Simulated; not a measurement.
In a bare Nb wire whose relaxed structure is strained bcc with [001] along the axis (period 3.19 Å, 15 atoms), spin-degenerate bands cross the Fermi level 14 times between Γ and the zone edge.

Calculation: PBE (plane waves to 420 eV, PAW). Mesh 1×1×14. No spin polarisation, so a magnetic state wasn't tested. It repeats along c; a and b span vacuum. An idealised model, cut from the bulk lattice. Only distortions within the start's symmetry and period were free. Values not marked SOC lack spin–orbit coupling.

Question: What are the conductance and the two-terminal resistance of a perfect, endless piece?

Answer: Each crossing on the half of the zone with k > 0 has a partner at −k, so it gives one mode in each direction. Counting spin there are 28 modes, each carrying e²/h = 38.74 μS. G = 28 × 38.74 = 1084.7 μS and R = 1/G = 0.92 kΩ, whatever the length. Scattering by phonons, roughness and contacts can only raise R.
